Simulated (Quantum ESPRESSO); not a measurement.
**σxx against uniaxial strain in rock-salt SrTe (space group 225): C11 (Quantum ESPRESSO, PBEsol)**

```xyz
2
Lattice="0.0000 3.3037 3.3037 3.2541 0.0000 3.3037 3.2541 3.3037 0.0000" Properties=species:S:1:pos:R:3 pbc="T T T"
Sr     0.0000     0.0000     0.0000
Te     3.2541     3.3037     3.3037
```

Level of theory: PBEsol, GBRV 1.5 ultrasoft (PBESOL) pseudopotentials (plane waves; Quantum ESPRESSO 7.5). Settings: ecutwfc = 52 Ry; ecutrho = 260 Ry; occupations = smearing; smearing = fermi-dirac; degauss = 0.000734986 Ry; potentials = {Sr: sr_pbesol_v1.uspp.F.UPF, Te: te_pbesol_v1.uspp.F.UPF}; K_POINTS = automatic 10 10 10 0 0 0; conv_thr = 1e-10 Ry. The cell above is the first row's. The rows stretch one cube axis (x) by the strain ε and hold the other two. Stress is positive in tension. In all rows fractional positions and the k mesh are held.

```csv
ε (%),σxx (GPa)
-1.5,?
-1.0,-0.92
-0.5,-0.45
0.0,0.00
0.5,0.42
1.0,0.81
1.5,1.18
2.0,1.52
```

### Question
Using a parabola, estimate the missing σxx at ε = -1.5 from the other rows, showing the fit.

### Answer
Least squares gives σxx = -0.001 + 0.8664·ε - 0.0529·ε². Residuals (row less fit): 0.000, -0.003, 0.001, 0.001, -0.002, 0.000, 0.000; standard error 0.002 (degrees of freedom: 4). The slope at ε = 0, 0.8664 GPa per cent, gives C11 ≈ 100 × 0.8664 = 87 GPa, for the static lattice. At the withheld row, σxx = -0.001 + 0.8664 × (-1.5) - 0.0529 × (-1.5)² = -1.420 GPa. The calculation gives -1.43 GPa, 0.010 GPa below the prediction (0.3 % of the range of σxx in the table). The row lies outside the fitted rows, so this is an extrapolation.

Carrying the step between the two nearest rows on in a straight line would have given -1.39, off by 0.04; series whose last step already gives the withheld value aren't shown. The reference cell has the volume at which an earlier scan in this program and functional put its minimum by a fit. The runs keep the symmetry of the cell, so they don't test it for distortions. The unstrained cell stands at a pressure of 0.00 GPa, and the constants belong to that pressure. By symmetry this strain leaves no force on the atoms; the largest in the rows is 0.000 eV/Å. Spin-orbit coupling is off. Cutoffs and mesh are single choices, not tested for convergence of this quantity. Series with a scatter that would blur these digits, or in which a gap closes, are not shown. Strain series were run only where this level's volume lies within 10 % of a first guess from the measured size.
